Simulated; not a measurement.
Data:

```
Sc2O7Si2
1.0
    3.23995    -4.24476    -0.00056
    3.23995     4.24476    -0.00056
   -1.02830     0.00000     4.58210
Sc Si O
2 2 7
Cartesian
  3.23995   1.61694  -0.00056
  3.23995  -1.61694  -0.00056
  1.04664   0.00000   1.86596
  4.40495   0.00000   2.71502
  4.13728  -1.34848   3.61039
  1.31431   1.34848   0.97059
  1.31431  -1.34848   0.97059
  4.13728   1.34848   3.61039
 -0.51415   0.00000   2.29105
  3.62135   0.00000   1.27577
  1.83024   0.00000   3.30520
```

Level of theory: PBEsol, rigid bands (plane waves, PAW, scalar-relativistic). How the cell was made: cell and atoms relaxed with PBEsol.

Question: Predict the electron conductivity mass (n e² τ/σ) at 300 K, by direction if it differs.

Answer: 2.1 (x), 1.78 (y), 2.6 (z) mₑ.

Question: What conductivity effective mass do dilute holes have at 300 K?

Answer: 2.3 (x), 8.2 (y), 4.7 (z) mₑ, from the diagonal terms of the conductivity along the Cartesian axes. The xz term is large for holes, so x and z are not principal axes, and the lightest and heaviest directions in that plane lie between them.

Question: And the band gap?

Answer: 4.43 eV at this level; semilocal functionals usually fall short of the measured gap.

Rigid bands, one relaxation time for all states, no polarons. Spin-orbit coupling is left out; it is weak for the oxygen 2p states at the top of the valence band.

Formula and space group known from diffraction (Crystallography Open Database), not checked to be the room-temperature form: Sc2Si2O7 (C2/m).
